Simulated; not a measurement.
**Worked sum: energy of one form of ZnSnO3 over another**

This concerns the energy of one form of ZnSnO3 over another. The value is E(A) − E(B), in meV per atom.

A: ZnSnO3 (R-3), 10 atoms in the cell; this is a cell whose start was taken from, or built on, an entry of a structure database, and that this text hasn't matched to a measured one.
```
SnZnO3
1.0
   -2.68535     4.65117     0.00000
   -5.37071     0.00000     0.00000
   -2.68535     1.55039     4.75870
Zn Sn O
2 2 6
Direct
  0.63382   0.63382   0.09853
  0.36618   0.36618   0.90147
  0.84990   0.84990   0.45029
  0.15010   0.15010   0.54971
  0.24027   0.94949   0.25577
  0.75973   0.05051   0.74423
  0.55447   0.24027   0.25577
  0.44553   0.75973   0.74423
  0.94949   0.55447   0.25577
  0.05051   0.44553   0.74423
```

B: ZnSnO3 (R3c), 10 atoms in the cell; this is a cell whose start was taken from, or built on, an entry of a structure database, and that this text hasn't matched to a measured one.
```
CELL_PARAMETERS angstrom
     -2.67100     4.62630     0.00000
     -5.34199     0.00000     0.00000
     -2.67100     1.54210     4.73690
ATOMIC_POSITIONS crystal
  Zn 0.28348 0.28348 0.14957
  Zn 0.78348 0.78348 0.64957
  Sn 0.00184 0.00184 0.99448
  Sn 0.50184 0.50184 0.49448
  O  0.21331 0.89322 0.28673
  O  0.89322 0.60674 0.28673
  O  0.60674 0.21331 0.28673
  O  0.71331 0.10674 0.78673
  O  0.39322 0.71331 0.78673
  O  0.10674 0.39322 0.78673
```

Setting: static, neutral cells (PAW) whose structures rest at the PBE level. The program runs with its PAW set soft_1. A dispersion term (D3(BJ), or D4 for r2SCAN) was computed beside these levels and is taken off wherever the name lacks it. Space groups of crystals are read within 0.01 Å. The runs are scalar-relativistic, without spin-orbit coupling.

Total energies of the cells in eV, at zero smearing width. They compare only within one column; the weights balance every element.

```tsv
cell	atoms	weight	PBE
A: ZnSnO3 (R-3)	10	+1	-22091.29031
B: ZnSnO3 (R3c)	10	−1	-22091.42386
```

PBE: (-22091.29031) − (-22091.42386) = 0.134 eV; dividing by 10 atoms gives 13 meV/atom.

What follows from the PBE value: Against the thermal energy at 300 K, k_BT = 25.9 meV, the difference of 13.4 meV per atom is 0.52 k_BT. To turn the order at 1000 K, where k_BT = 86.2 meV, the higher one would need 0.16 k_B per atom more entropy.
